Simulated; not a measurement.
# Cs2AgBiBr6: stress against strain

Cs2AgBiBr6 (Fm-3m, 37.815 Å³/atom and stress up to 0.01 GPa in the relaxed cell) under an equal strain ε in the (111) plane with the normal axis free, as in a coherent film. PBE in a plane-wave DFT program (PAW, default set), 420 eV, 5×5×5 Γ-centred mesh, Fermi-Dirac smearing 0.05 eV; ions are relaxed, or left where forces stay under 0.02 eV/Å, within the symmetry of each cell. Against the start cell, which lies near the measured one, the relaxed cell differs by 6.7 % in volume; the values below rest on it. Stress is positive for a compressed cell.

Here s stands for strain and y for stress xx.

| strain (%) | stress xx (GPa) |
|---|---|
| -1.25 | 0.35 |
| -0.63 | 0.17 |
| 0.00 | -0.01 |
| 0.63 | -0.17 |
| 1.25 | -0.33 |
| 2.50 | ? |

Taking a straight line for y over the 5 complete rows: Means: s 0, y 0.002. About the means, the sum of products is -1.0642 and the sum of squares of s is 3.9188; the slope is their ratio. Least squares gives y = 0.002 - 0.2716·s. Residuals (row less fit): 0.008, -0.003, -0.012, -0.001, 0.008; standard error 0.010 (degrees of freedom: 3). The slope gives the biaxial elastic modulus of this plane = 27.2 ± 0.5 GPa (± standard error of the fit, which holds the terms cut off).

What does the fit predict for y at s = 2.50, and how far is the calculated value from it?

y = 0.002 - 0.2716 × 2.50 = -0.677 GPa. The calculation gives -0.64 GPa, 0.037 GPa above the prediction (3.7 % of the range of y in the table). The row lies outside the fitted rows, so this is an extrapolation. From the scatter of the fitted rows alone, a prediction at this place has a standard error of 0.016 GPa, so the miss is 2.3 times that.

A polynomial of degree 2 through the 8 other runs of the series gives -0.63 there, much nearer the calculated -0.64 than the straight line comes, so smooth curvature accounts for most of the miss. The primitive cell can neither tilt nor turn polar against its symmetry, as such crystals can under strain. The start is a measured cell from the literature; how it stands against other phases or cation orders wasn't checked. Spin-orbit coupling is left out, which can shift these values for the heavy elements here. Rows are the converged runs of the series near zero and its far end; series whose fitted rows scatter by over a few per cent of the range, as at a crossing or softening among them, aren't shown in this form, nor equations of state whose B0' disagrees with the runs' pressures. Most that stay on the fit to the last digits aren't either.
